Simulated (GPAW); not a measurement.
Input and output of a self-consistent single point for Li2S (Fm-3m, 3 atoms in the cell) (GPAW).

Method: PBEsol, GPAW PAW datasets PBEsol (made by gpaw-setup) (plane waves; GPAW 25.7.0).

```
CELL_PARAMETERS angstrom
      0.00000     2.83517     2.83517
      2.83517     0.00000     2.83517
      2.83517     2.83517     0.00000
ATOMIC_POSITIONS crystal
  Li 0.75000 0.75000 0.75000
  Li 0.25000 0.25000 0.25000
  S  0.00000 0.00000 0.00000
```

Reference input (self-consistent single point, DFT PBE, plane waves, GPAW PAW datasets PBE (gpaw-data 1.0.1)): mode = pw; ecut = 550 eV; xc = PBE; kpts = 7 7 7; mesh shift (steps) = 0 0 0; occupations.name = fermi-dirac; occupations.width = 0.02 eV; nbands = -6; convergence.density = 1e-05 e/electron; convergence.energy = 1e-05 eV/electron; convergence.bands = -4; symmetry.symmorphic = false. This run's input differs from it in these lines:

```diff
@@ -14,3 +14,3 @@
 calc = GPAW(mode=PW(550),
-            xc='PBE',
+            xc='PBEsol',
             kpts=(7, 7, 7),
```

Its files differ too (potentials: GPAW PAW datasets PBEsol (made by gpaw-setup)).

The program printed (abridged):

```
     iter     time        total  log10-change:
                         energy   eigst   dens
iter:   1 --:--:--   -12.398254   +0.74
iter:   2 --:--:--   -12.380081   -0.39  -0.97
iter:   3 --:--:--   -12.337976   -1.54  -0.99
iter:   4 --:--:--   -12.339010   -2.46  -1.37
iter:   5 --:--:--   -12.349027   -2.10  -1.39
iter:   6 --:--:--   -12.346288   -3.42  -1.94
iter:   7 --:--:--   -12.346409   -4.48  -2.77
iter:   8 --:--:--   -12.346365   -4.34  -2.54
iter:   9 --:--:--   -12.346366c  -5.50  -3.93
iter:  10 --:--:--   -12.346366c  -6.49  -4.10
iter:  11 --:--:--   -12.346366c  -6.35  -3.85
iter:  12 --:--:--   -12.346366c  -7.22  -3.71
iter:  13 --:--:--   -12.346366c  -7.94c -4.45
iter:  14 --:--:--   -12.346366c  -9.24c -5.37c
Converged after 14 iterations.

Dipole moment: (0.000000, 0.000000, 0.000000) |e|*Ang

Energy contributions relative to reference atoms: (reference = -11242.271076)

Kinetic:        +13.743780
Potential:      -13.524582
External:        +0.000000
XC:             -12.633991
Entropy (-ST):   -0.000000
Local:           +0.068426
SIC:             +0.000000
--------------------------
Free energy:    -12.346366
Extrapolated:   -12.346366

Showing only first 2 kpts
 Kpt  Band  Eigenvalues  Occupancy
  0     2      1.47879    2.00000
  0     3      1.47879    2.00000
  0     4      5.64287    0.00000
  0     5      7.61980    0.00000

  1     2      1.12357    2.00000
  1     3      1.12357    2.00000
  1     4      6.29679    0.00000
  1     5      7.77875    0.00000

Fermi level: 2.81921

Gap: 3.358 eV
Transition (v -> c):
   [... lines left out ...]
Direct gap: 4.164 eV
Transition at: (s=0, k=0, n=3, [0.00, 0.00, 0.00])
Energy (eV): -12.346366

Forces in eV/Ang:
  0 Li   -0.00000    0.00000    0.00000
  1 Li    0.00000    0.00000   -0.00000
  2 S     0.00000   -0.00000    0.00000

Stress tensor:
     0.001122    -0.000000    -0.000000
    -0.000000     0.001122     0.000000
    -0.000000     0.000000     0.001122
Stress (GPa, Voigt): [ 0.1797  0.1797  0.1797  0.     -0.     -0.    ]
```

The run converged in 14 iterations. GPAW prints stress with tension positive. Against the reference run the pressure goes from 1.37 to -0.18 GPa and the gap on the mesh goes from 3.523 to 3.358 eV.

The starting cell comes from a database of computed structures (which also holds hypothetical and non-ambient phases and stackings), without a prior relaxation at this level.
